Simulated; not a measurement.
## Stackings of CaF2-ML on CaF2-ML

Shifts are of the upper layer in fractions of its own cell; each row is held in its registry by symmetry or ends near it. The vacuum step is the top level less the bottom one. Sheets (CaF2-ML a predicted or substrate-bound sheet, here free).

Values marked by level come from PBE+D3(BJ) (plane waves to 420 eV, PAW); PBE (plane waves to 420 eV, PAW); r2SCAN (plane waves to 500 eV, PAW). Geometries and values that name no level are of the first. Spin–orbit coupling is left out; PBE gaps are too small against experiment. A dipole correction is on.

| registry and contact | space group | spacing (Å) | energy over the lowest (meV/Å²) | vacuum step (eV) | PBE gap (eV) |
|---|---|---|---|---|---|
| antiparallel, no shift; facing F atop F | P-6m2 | 3.21 | 32.8 | 0.00 | 6.78 |
| antiparallel, shifted by (1/3,2/3); facing atoms over hollows or bridges | P3m1 | 1.87 | ? | +0.44 | 6.91 |
| parallel, no shift; facing atoms over hollows or bridges | P-3m1 | 2.44 | 27.2 | 0.00 | 6.90 |
| parallel, shifted by (1/3,2/3); facing atoms over hollows or bridges | P-3m1 | 1.63 | 0.0 | 0.00 | 7.34 |
| parallel, shifted by (2/3,1/3); facing F atop F | P-3m1 | 3.15 | 32.4 | 0.00 | 6.78 |

Problem. Complete the blanks.

Solution. 
- antiparallel, shifted by (1/3,2/3); facing atoms over hollows or bridges, energy over the lowest (meV/Å²): 16.3
